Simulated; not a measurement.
Step 3 of the relaxation of H interstitial started on O in beta Ga2O3, charge +1: positions (Å) and forces (eV/Å). The numbers are results of PBE, PAW (plane waves to 420 eV), not measurements. Γ-point k-points, no spin polarisation. The relaxation began from host sites, with small random moves. Other starts of this defect can end lower.

```
161
Lattice="12.4550 0.0000 0.0019 0.0000 12.3337 0.0000 -2.7845 0.0000 11.4200" Properties=species:S:1:pos:R:3:forces:R:3 pbc="T T T"
Ga     0.1056    -0.1215     4.5266    0.4031   -0.1733   -0.2175
Ga     1.5294     1.5284     1.7905    0.0923    0.1422   -0.1545
Ga     3.3214    -0.0031     3.9078    0.0281    0.1210    0.0717
Ga     4.8180     1.5436     1.1755    0.0320   -0.0410   -0.0273
Ga     6.2287     1.5450     4.5497   -0.0303   -0.0002    0.0054
Ga     7.7481    -0.0013     1.7884    0.0338   -0.0772   -0.0446
Ga     9.4531     1.5222     3.8948   -0.4180    0.2779   -0.0718
Ga    11.0582    -0.0024     1.1621   -0.1500   -0.0721    0.0847
O     -0.9329     1.5624     4.3374    0.8025   -0.1161    1.3962
O      1.8776    -0.0039     0.6200   -0.0386    0.0427    0.0012
O      1.3868     0.0134     3.1988   -0.0103   -0.1291    0.1045
O      3.4616     1.5378     2.4962   -0.0893   -0.0154   -0.0577
O      2.9330     1.5456     5.0972    0.0702   -0.1095   -0.1639
O      5.8129    -0.0020     1.4655    0.0115    0.0382    0.0059
O      5.2462    -0.0003     4.2541   -0.0206   -0.0275   -0.0164
O      8.1247     1.5410     0.6322   -0.0526    0.0018   -0.0533
O      7.5858     1.5392     3.2205    0.0057    0.0099    0.0623
O      9.7011     0.0040     2.5088   -0.0222    0.1128   -0.0790
O      9.2351     0.0063     5.0815   -0.0110    0.0230    0.2213
O     12.0164     1.5408     1.5433    0.1594    0.1103    0.0767
Ga    -1.3798    -0.0049    10.2440   -0.0661   -0.0424    0.0523
Ga     0.1613     1.5207     7.5508    0.1434    0.2075    0.3874
Ga     1.9149     0.0042     9.6356    0.0586   -0.1204   -0.0081
Ga     3.4434     1.5432     6.8804   -0.0713   -0.0109    0.0420
Ga     4.8489     1.5418    10.2516    0.0617   -0.0053    0.0424
Ga     6.3658     0.0030     7.5057    0.0183   -0.0476    0.0246
Ga     8.1293     1.5467     9.6284   -0.0086   -0.0528    0.0143
Ga     9.6391    -0.0212     6.9158    0.1063    0.1554   -0.3585
O     -2.3751     1.5394     9.9522    0.0037    0.0259   -0.0686
O      0.4420     0.0355     6.3270    0.0612   -0.3930   -0.0810
O     -0.0148    -0.0090     8.9331    0.0210    0.0573   -0.0553
O      2.0707     1.5346     8.1987   -0.0492    0.0329   -0.0413
O      1.5586     1.5400    10.7994   -0.0216    0.0355   -0.0149
O      4.4307    -0.0004     7.1745    0.0113   -0.0211    0.0056
O      3.8571    -0.0006     9.9570   -0.0457   -0.0021    0.0017
O      6.7326     1.5431     6.3346   -0.0010    0.0136   -0.0076
O      6.2148     1.5390     8.9353    0.0120    0.0271    0.0176
O      8.2879     0.0067     8.2008   -0.0477    0.0039    0.0888
O      7.7948     0.0021    10.7962    0.0006    0.0088    0.0283
O     10.6768     1.5432     7.1147    0.0652   -0.2221   -0.1426
Ga     0.1003     3.2418     4.5062    0.4873   -0.0218    0.0635
Ga     1.5451     4.6428     1.7678    0.0545   -0.0427    0.0157
Ga     3.3036     3.0771     3.9165    0.1331    0.0168    0.0219
Ga     4.8223     4.6247     1.1779    0.0033    0.0077    0.0041
Ga     6.2339     4.6278     4.5440   -0.0188    0.0342   -0.0407
Ga     7.7578     3.0908     1.7838   -0.0074    0.0006   -0.0259
Ga     9.4995     4.6285     3.9105    0.1685    0.1148   -0.0063
Ga    11.0467     3.0944     1.1675    0.0158   -0.0475    0.0801
O     -0.9758     4.6730     4.2186   -0.2569   -0.0203   -0.0280
O      1.8656     3.0773     0.6297    0.0072   -0.0455   -0.0418
O      1.3980     3.0664     3.2168   -0.0177    0.1334   -0.1404
O      3.4490     4.6181     2.4872    0.0333    0.0252   -0.0483
O      2.9379     4.6200     5.0896   -0.0442   -0.0429   -0.0365
O      5.8194     3.0807     1.4653   -0.0056    0.0202    0.0093
O      5.2392     3.0851     4.2464   -0.0268   -0.0041    0.0023
O      8.1131     4.6263     0.6231   -0.0076   -0.0167   -0.0105
O      7.5961     4.6163     3.2239    0.0354   -0.0076    0.0267
O      9.6945     3.0824     2.5057   -0.0345   -0.1495   -0.0154
O      9.2384     3.0845     5.0825   -0.0501   -0.2514   -0.0478
O     12.0546     4.6261     1.4755   -0.0454    0.0217   -0.0360
Ga    -1.3809     3.0853    10.2504   -0.0041   -0.0205    0.0172
Ga     0.1676     4.6220     7.5010   -0.2458    0.0549    0.0726
Ga     1.9092     3.0851     9.6308    0.0866    0.0105    0.0600
Ga     3.4475     4.6255     6.8776   -0.1003   -0.0137    0.0793
Ga     4.8464     4.6269    10.2451    0.0307   -0.0339    0.0151
Ga     6.3815     3.0853     7.5106   -0.0757    0.0069   -0.0380
Ga     8.1352     4.6253     9.6218   -0.0292    0.0653    0.0498
Ga     9.6717     3.0929     6.8916   -0.2726    0.1379    0.0840
O     -2.3763     4.6228     9.9480    0.0060    0.0044    0.0036
O      0.4418     3.0580     6.3209    0.0096    0.0997   -0.1815
O     -0.0088     3.0859     8.9416   -0.0227   -0.1116   -0.1395
O      2.0632     4.6122     8.1858    0.0531   -0.0089   -0.0229
O      1.5676     4.6253    10.8000   -0.0386   -0.0330   -0.0133
O      4.4368     3.0826     7.1755    0.0375    0.0012    0.0070
O      3.8518     3.0800     9.9573   -0.0204    0.0361   -0.0072
O      6.7253     4.6236     6.3318    0.0141   -0.0067    0.0318
O      6.2141     4.6231     8.9320    0.0457   -0.0080    0.0079
O      8.2967     3.0793     8.2042    0.1368   -0.0031   -0.1189
O      7.7889     3.0840    10.8017    0.0159   -0.0181   -0.0464
O     10.6586     4.6340     7.1646    0.2187   -0.1125    0.1042
Ga     0.0197     6.2047     4.5296    0.0599    0.1088    0.1161
Ga     1.5406     7.7135     1.7853    0.0018   -0.0549    0.0093
Ga     3.2960     6.1660     3.9219   -0.0229    0.0361   -0.0466
Ga     4.8188     7.7074     1.1749    0.0203    0.0016   -0.0176
Ga     6.2360     7.7089     4.5372   -0.0020   -0.0019    0.0326
Ga     7.7575     6.1692     1.7915    0.0478    0.0254   -0.0222
Ga     9.5160     7.7109     3.9194   -0.0282   -0.0124   -0.0282
Ga    11.0467     6.1695     1.1736    0.0369   -0.0368    0.0040
O     -0.9958     7.7185     4.2451   -0.0048   -0.0020   -0.0258
O      1.8885     6.1753     0.6104   -0.0037   -0.0263    0.0139
O      1.3821     6.1681     3.2210    0.0286    0.0010   -0.0211
O      3.4519     7.7098     2.4842    0.0004    0.0016    0.0235
O      2.9443     7.7118     5.0887   -0.0007   -0.0271    0.0248
O      5.8182     6.1657     1.4706   -0.0072    0.0069   -0.0033
O      5.2344     6.1682     4.2446    0.0151   -0.0462    0.0117
O      8.1077     7.7092     0.6225   -0.0042   -0.0096   -0.0002
O      7.6020     7.7073     3.2245    0.0049    0.0073   -0.0046
O      9.6801     6.1630     2.4851   -0.0538    0.0059    0.0062
O      9.1871     6.1673     5.0840   -0.0404   -0.0298    0.0415
O     12.0499     7.7073     1.4757   -0.0141    0.0213   -0.0123
Ga    -1.3831     6.1681    10.2372   -0.0032    0.0014    0.0113
Ga     0.1491     7.6920     7.5120   -0.0031    0.0908   -0.0556
Ga     1.9033     6.1651     9.6348    0.0597    0.0667   -0.0090
Ga     3.4342     7.7107     6.8846   -0.0534   -0.0290   -0.0270
Ga     4.8441     7.7086    10.2478    0.0459   -0.0082   -0.0367
Ga     6.3745     6.1698     7.5019    0.0150   -0.0025    0.0040
Ga     8.1299     7.7009     9.6248    0.0025    0.0516    0.0073
Ga     9.6603     6.1670     6.8838   -0.0489    0.1153   -0.0614
O     -2.3803     7.7072     9.9488   -0.0188   -0.0163   -0.0068
O      0.4916     6.1580     6.3298    0.0177    0.0440   -0.0879
O     -0.0082     6.1661     8.9361    0.0095   -0.0402   -0.0507
O      2.0621     7.7074     8.1918    0.0153   -0.0015    0.0424
O      1.5624     7.7109    10.7982    0.0083   -0.0165   -0.0073
O      4.4314     6.1679     7.1723    0.0292    0.0124    0.0008
O      3.8499     6.1654     9.9489   -0.0405    0.0118   -0.0048
O      6.7199     7.7087     6.3307    0.0015   -0.0007   -0.0054
O      6.2135     7.7106     8.9322   -0.0109   -0.0291    0.0304
O      8.2948     6.1674     8.1960   -0.0288   -0.0288   -0.0035
O      7.7908     6.1629    10.7973    0.0033   -0.0183    0.0148
O     10.6633     7.7076     7.1737   -0.0059   -0.0468    0.0076
Ga     0.0200     9.2333     4.5352    0.0589   -0.1304    0.0994
Ga     1.5410    10.7805     1.7817    0.0241   -0.0433   -0.0843
Ga     3.2966     9.2465     3.9188    0.0128    0.0350   -0.0064
Ga     4.8189    10.7895     1.1696   -0.0060   -0.0299    0.0187
Ga     6.2428    10.7870     4.5423   -0.0204    0.0079    0.0595
Ga     7.7570     9.2453     1.7912    0.0321    0.0202   -0.0065
Ga     9.5152    10.7861     3.9025    0.0546   -0.0746    0.0782
Ga    11.0468     9.2464     1.1722    0.0264    0.0042    0.0872
O     -0.9770    10.7662     4.2458   -0.1125    0.1372   -0.0829
O      1.8860     9.2485     0.6156   -0.0086    0.0246    0.0135
O      1.3802     9.2536     3.2219    0.0077    0.0143    0.0063
O      3.4521    10.7948     2.4887    0.0333    0.0035   -0.0517
O      2.9348    10.8061     5.0853   -0.0390   -0.0411   -0.0128
O      5.8170     9.2498     1.4700   -0.0032    0.0189   -0.0053
O      5.2369     9.2516     4.2505   -0.0155    0.0257   -0.0146
O      8.1183    10.7934     0.6278   -0.0121    0.0181    0.0485
O      7.5990    10.7997     3.2227    0.0686    0.0234    0.0111
O      9.6801     9.2544     2.4896   -0.0011    0.0029   -0.0297
O      9.1781     9.2545     5.0865   -0.0084    0.0211   -0.0133
O     12.0467    10.7912     1.4805    0.0143   -0.0291   -0.0304
Ga    -1.3890     9.2465    10.2450    0.0244    0.0248   -0.0342
Ga     0.1444    10.7481     7.5291   -0.1080    0.3719   -0.0768
Ga     1.9127     9.2495     9.6307   -0.0043   -0.0310   -0.0082
Ga     3.4355    10.7893     6.8796   -0.0420    0.0353    0.0101
Ga     4.8531    10.7912    10.2547   -0.0057   -0.0194   -0.0593
Ga     6.3771     9.2477     7.5065   -0.0096    0.0189   -0.0212
Ga     8.1244    10.7823     9.6336    0.0386   -0.0136   -0.0184
Ga     9.6576     9.2415     6.8818   -0.0358    0.0187   -0.0019
O     -2.3822    10.7903     9.9471    0.0195    0.0258    0.0209
O      0.4829     9.2562     6.3355    0.0475   -0.1797   -0.0800
O     -0.0134     9.2479     8.9365   -0.0152   -0.0144    0.0330
O      2.0599    10.7942     8.1859   -0.0020    0.0333    0.0225
O      1.5601    10.7931    10.7938   -0.0016    0.0138   -0.0005
O      4.4306     9.2507     7.1725    0.0378    0.0310    0.0061
O      3.8519     9.2525     9.9518   -0.0026    0.0239    0.0066
O      6.7254    10.7963     6.3379   -0.0021    0.0018   -0.0383
O      6.2186    10.7917     8.9406   -0.0109    0.0188   -0.0181
O      8.2934     9.2505     8.1970   -0.0089   -0.0146    0.0104
O      7.7873     9.2424    10.8026   -0.0018    0.0279   -0.0509
O     10.6511    10.7879     7.1708    0.1431   -0.0553    0.0735
H     -0.8325     1.5633     5.3580   -1.5059    0.0101   -0.5089
```

The cell's energy here lies 0.60 eV above the relaxed end, reached after 8 steps.
